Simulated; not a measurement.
Model: beta-cristobalite SiO2(111) with single silanols, 2x2 cell, lowest Si atoms H-capped and held; cell 10.3 x 10.3 Å at 60°; in-plane lattice constant set by hand; about 7 Å thick over its heavy atoms, 24 atoms held. These are PBE-D3(BJ) (plane waves to 420 eV, PAW) values and carry that method's errors. Sampling: 1x1x1 k points. The slab states were run without spin polarisation. Results hold for this slab, coverage and mesh. No zero-point or entropy terms are included. Relaxed states are local minima reached from one prepared geometry each.

End state of this step: H2O attacks the fragment of SiH4 (twice exchanged) and H2 forms. Atoms near the product:

```
atom    x (Å)   y (Å)   z (Å)
------  -----  ------  ------
Si(8)   4.693  -0.249   7.692
O(21)   3.310   0.592   7.450
O(29)   5.361   4.426   7.181
O(36)   7.343   2.730   7.505
O(50)   6.946   5.207   8.984
O(52)   2.281   4.016   9.067
H(53)   2.809   4.788   9.350
O(54)   5.021  -0.334   9.294
H(55)   4.343  -0.729   9.858
Si(a0)  5.898   6.287   9.716
H(a2)   6.648   6.768  10.895
H(a4)   4.304   2.634   9.995
O(c0)   4.515   5.459  10.115
H(c1)   4.982   2.496  10.298
H(c2)   4.675   4.523  10.334
```

Q: What energy does it take to move H2 into the gas, one a cell, with the surface relaxed behind it, and what are its closest contacts before it leaves?

A: 0.13 eV. Its closest contact to the surface is H(a4) to H(c2) at 1.95 Å.

The cristobalite slab is an idealised model of a hydroxylated silica surface, not a relaxed bulk phase.
